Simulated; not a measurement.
Starting geometry of a relaxation of a model of amorphous Si30N45Nb3, as a machine-learned potential (CHGNet) left it. It is a model cell: composition and starting density were chosen by hand, and all elements were melted together.

```yaml
crystal:
  lattice:
    - [9.61612, 0.00000, 0.00000]
    - [0.00000, 9.61612, 0.00000]
    - [0.00000, 0.00000, 9.61612]
  atoms:
    - { symbol: Si, position: [0.78835, 0.73828, 0.93060] }
    - { symbol: Si, position: [0.62201, 0.63799, 0.41775] }
    - { symbol: Si, position: [0.74311, 0.06079, 0.89365] }
    - { symbol: Si, position: [0.34233, 0.67980, 0.19820] }
    - { symbol: Si, position: [0.22008, 0.33681, 0.55831] }
    - { symbol: Si, position: [0.29193, 0.23850, 0.84329] }
    - { symbol: Si, position: [0.57821, 0.89524, 0.10236] }
    - { symbol: Si, position: [0.47868, 0.47504, 0.97616] }
    - { symbol: Si, position: [0.39617, 0.23761, 0.33474] }
    - { symbol: Si, position: [0.01593, 0.26213, 0.84398] }
    - { symbol: Si, position: [0.88711, 0.78897, 0.44630] }
    - { symbol: Si, position: [0.79092, 0.67635, 0.17726] }
    - { symbol: Si, position: [0.09987, 0.57003, 0.37763] }
    - { symbol: Si, position: [0.32281, 0.68452, 0.78443] }
    - { symbol: Si, position: [0.99451, 0.27208, 0.31058] }
    - { symbol: Si, position: [0.34232, 0.93793, 0.67118] }
    - { symbol: Si, position: [0.03431, 0.96340, 0.65110] }
    - { symbol: Si, position: [0.61310, 0.55320, 0.72447] }
    - { symbol: Si, position: [0.19743, 0.41944, 0.12653] }
    - { symbol: Si, position: [0.18812, 0.16695, 0.12560] }
    - { symbol: Si, position: [0.47842, 0.17136, 0.04701] }
    - { symbol: Si, position: [0.69601, 0.38908, 0.19633] }
    - { symbol: Si, position: [0.76753, 0.36623, 0.88063] }
    - { symbol: Si, position: [0.16584, 0.08154, 0.41098] }
    - { symbol: Si, position: [0.00868, 0.92705, 0.89676] }
    - { symbol: Si, position: [0.68309, 0.13859, 0.30451] }
    - { symbol: Si, position: [0.28943, 0.90881, 0.00259] }
    - { symbol: Si, position: [0.03457, 0.75818, 0.14701] }
    - { symbol: Si, position: [0.70874, 0.96744, 0.56762] }
    - { symbol: Si, position: [0.37715, 0.61131, 0.51120] }
    - { symbol: N, position: [0.09225, 0.24363, 0.46632] }
    - { symbol: N, position: [0.04212, 0.07716, 0.79904] }
    - { symbol: N, position: [0.66175, 0.43638, 0.02422] }
    - { symbol: N, position: [0.32700, 0.85675, 0.83946] }
    - { symbol: N, position: [0.33897, 0.06386, 0.34515] }
    - { symbol: N, position: [0.34507, 0.53360, 0.09356] }
    - { symbol: N, position: [0.68777, 0.05594, 0.72493] }
    - { symbol: N, position: [0.65659, 0.12325, 0.47636] }
    - { symbol: N, position: [0.83846, 0.20957, 0.92426] }
    - { symbol: N, position: [0.50308, 0.94029, 0.57744] }
    - { symbol: N, position: [0.02178, 0.81827, 0.75662] }
    - { symbol: N, position: [0.13846, 0.28838, 0.99311] }
    - { symbol: N, position: [0.92695, 0.42392, 0.81955] }
    - { symbol: N, position: [0.90104, 0.79081, 0.26635] }
    - { symbol: N, position: [0.17453, 0.59211, 0.80513] }
    - { symbol: N, position: [0.83619, 0.91532, 0.93728] }
    - { symbol: N, position: [0.28302, 0.29202, 0.21303] }
    - { symbol: N, position: [0.66444, 0.74510, 0.06706] }
    - { symbol: N, position: [0.44604, 0.67869, 0.35019] }
    - { symbol: N, position: [0.81477, 0.26217, 0.26327] }
    - { symbol: N, position: [0.23438, 0.50450, 0.48230] }
    - { symbol: N, position: [0.17611, 0.31394, 0.73159] }
    - { symbol: N, position: [0.39402, 0.28399, 0.50624] }
    - { symbol: N, position: [0.18608, 0.97525, 0.55665] }
    - { symbol: N, position: [0.62924, 0.97374, 0.25567] }
    - { symbol: N, position: [0.98466, 0.64375, 0.49787] }
    - { symbol: N, position: [0.06805, 0.10945, 0.24690] }
    - { symbol: N, position: [0.70633, 0.78674, 0.47421] }
    - { symbol: N, position: [0.43000, 0.30639, 0.93918] }
    - { symbol: N, position: [0.05246, 0.43949, 0.24951] }
    - { symbol: N, position: [0.91656, 0.65580, 0.04428] }
    - { symbol: N, position: [0.38237, 0.11432, 0.74186] }
    - { symbol: N, position: [0.33538, 0.74372, 0.61542] }
    - { symbol: N, position: [0.59317, 0.04541, 0.99712] }
    - { symbol: N, position: [0.71153, 0.54879, 0.28497] }
    - { symbol: N, position: [0.40224, 0.83127, 0.12212] }
    - { symbol: N, position: [0.47062, 0.58522, 0.83550] }
    - { symbol: N, position: [0.64796, 0.37266, 0.74360] }
    - { symbol: N, position: [0.54731, 0.55382, 0.55470] }
    - { symbol: N, position: [0.31878, 0.08132, 0.03705] }
    - { symbol: N, position: [0.16974, 0.69016, 0.25219] }
    - { symbol: N, position: [0.55256, 0.25053, 0.22360] }
    - { symbol: N, position: [0.75413, 0.65357, 0.77872] }
    - { symbol: N, position: [0.89712, 0.94818, 0.53531] }
    - { symbol: N, position: [0.11264, 0.88351, 0.04018] }
    - { symbol: Nb, position: [0.55176, 0.20407, 0.65110] }
    - { symbol: Nb, position: [0.47124, 0.90990, 0.38819] }
    - { symbol: Nb, position: [0.99864, 0.60560, 0.72975] }
```

Calculation: PBE, scalar-relativistic without spin-orbit coupling (plane waves to 420 eV, PAW). Sampling: the zone centre alone; Fermi-Dirac width 0.02 eV; no spin polarisation. The cell may change its volume and shape.

Cut-offs for bonds: Si-Si 2.60 Å, Si-N 2.10 Å, Si-Nb 2.78 Å, N-N 1.70 Å, N-Nb 2.58 Å, Nb-Nb 3.12 Å. Two cations that share two anions don't count as bonded, nor two that share one unless they lie closer than Si-Si 2.38 Å, Si-Nb 2.71 Å, Nb-Nb 3.04 Å.

What does the relaxation do?

The energy falls by 30 meV/atom in 24 steps, and the largest force component goes from 1.70 to 0.023 eV/Å. Self-consistency was reached. The volume changes by -0.1 %, to 888.4 Å³ (the energy change holds a step of up to some meV/atom where a fresh plane-wave basis is taken at the new cell). Stress components of up to 0.0 GPa stay. Mean coordination at one set of cut-offs (metal atoms count anions alone where O, N, F or Cl are present): Si 4.07 to 4.00, N 3.02 to 3.00, Nb 4.67 to 5.00. A later run seeded with moments lost them.

Which 6 atoms move most, and how (Å, apart from the cell's own change and a common shift)?


```
atom     dx     dy     dz
----  -----  -----  -----
N52    0.52   0.39  -0.23
Si10  -0.26  -0.10   0.37
Si6    0.25   0.12  -0.33
N45   -0.17   0.08   0.33
N42   -0.25   0.00   0.24
Si5    0.26   0.10  -0.18
```
